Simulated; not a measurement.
The parent structure is ZnAu in the CsCl type structure (space group Pm-3m, No. 221; relaxed with 0.1 eV smearing).

```xyz
2
Lattice="3.1868 0.0000 0.0000 0.0000 3.1868 0.0000 0.0000 0.0000 3.1868" Properties=species:S:1:pos:R:3 pbc="T T T"
Zn     1.5934     1.5934     1.5934
Au     0.0000     0.0000     0.0000
```

Cartesian axes are those of the cell as printed.

Calculations: PBE (plane waves to 420 eV, PAW, no SOC).

One thing is altered: tensor shear ε_xy = +1.14 % (engineering shear γ = 0.0228); the atoms relax in the strained cell.

**Question.** Predict the stress tensor and what it implies for the stiffness.

**Answer.** Stress of the strained cell less that of the base (GPa, compression positive):
```
    0.1    -1.0     0.0
   -1.0     0.1     0.0
    0.0     0.0     0.1
```

Then −Δσ/γ with γ = 2ε = 0.0228 gives relaxed-ion elastic constants: C66 ≈ 46 GPa.

Whether these cells are dynamically stable was not tested.

The program is a first-principles code.
